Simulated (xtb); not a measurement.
xtb 6.7.1, GFN2-xTB: Ti(OH)3(NEt2) (CC[N](CC)[Ti]([OH])([OH])[OH]), 22 atoms. The geometry is a generated start, not checked to be a minimum at this level.

```json
{
  "method": "GFN2-xTB",
  "--acc": "1 (default)",
  "--etemp (K)": "300 (default)",
  "detailed input (--input)": "none: ANC optimiser, Lindh (1995) Hessian, microcycle=20, maxdispl=1.0, hlow=0.01 (default)",
  "basis_functions": "55",
  "valence_electrons": "56"
}
```

```xyz
22

Ti     1.1091     0.0945     0.9576
O      2.7089     0.2134     0.2962
H      3.5899     0.0083     0.6198
O      1.0425    -0.8241     2.4295
H      1.6466    -1.1293     3.1096
O      0.5791     1.7606     1.1842
H      1.1872     2.5038     1.1006
N      0.1356    -0.8608    -0.3113
C     -1.2187    -1.2228     0.0710
C     -1.8651    -0.1849     1.0069
C      0.2886    -0.4347    -1.6864
C     -0.2250     0.9937    -1.9522
H     -1.8473    -1.3462    -0.8243
H     -1.1909    -2.1905     0.5997
H     -2.8745    -0.4914     1.2802
H     -1.2546    -0.0970     1.9149
H     -1.9049     0.7911     0.5193
H      1.3622    -0.4684    -1.9226
H     -0.2336    -1.1340    -2.3621
H      0.2318     1.6696    -1.2210
H      0.0415     1.3133    -2.9583
H     -1.3083     1.0360    -1.8512
```

Charge 0 and multiplicity 1 are set for this test and not shown to be the ground state.

The structure is relaxed from this start with --opt LEVEL for the levels crude, sloppy, loose, lax, normal, tight, vtight, extreme, once each. Up to the end of the extreme run atoms move by at most 0.40 Å along an axis.

Task: Which level is enough to come within 1 meV of the tightest end point?

Result: normal: 22 cycles against 46, ending 0.63 meV above.

| level | cycles | energy above the extreme run (meV) | gradient norm (eV/Å) |
|---|---|---|---|
| crude | 1 | 19 | 0.099 |
| sloppy | 1 | 19 | 0.099 |
| loose | 1 | 19 | 0.099 |
| lax | 1 | 19 | 0.099 |
| normal | 22 | 0.63 | 0.032 |
| tight | 27 | 0.18 | 0.012 |
| vtight | 42 | under 0.01 | 0.0062 |
| extreme | 46 | — | 0.0022 |
